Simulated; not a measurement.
Mo: response to strain

Consider Mo in the bcc (W type) structure (space group Im-3m, No. 229; a = 3.1300 Å; relaxed with 0.1 eV smearing). Axes: x, y, z lie along the cube axes.

Strains are applied to the cell and any free atomic positions relax; under biaxial strain the out-of-plane vector relaxes too.

Calculations: PBEsol (PAW, no spin-orbit coupling).

Candidates:
(a) biaxial strain +1.00 %, plane normal [001], relaxed out of plane
(b) biaxial strain +1.50 %, plane normal [001], relaxed out of plane
(c) biaxial strain +2.00 %, plane normal [001], relaxed out of plane
(d) biaxial strain +3.00 %, plane normal [001], relaxed out of plane
(e) biaxial strain −1.00 %, plane normal [001], relaxed out of plane

Notes on the quantities. in-plane stress: mean in-plane stress (compression positive).

Question: Order them by in-plane stress, highest first.

Answer: (e) biaxial strain −1.00 %, plane normal [001], relaxed out of plane (+5.6 GPa), (a) biaxial strain +1.00 %, plane normal [001], relaxed out of plane (-5.3 GPa), (b) biaxial strain +1.50 %, plane normal [001], relaxed out of plane (-7.7 GPa), (c) biaxial strain +2.00 %, plane normal [001], relaxed out of plane (-10.1 GPa), (d) biaxial strain +3.00 %, plane normal [001], relaxed out of plane (-14.6 GPa)

No phonon test of stability was made. The final runs are not spin-polarised.
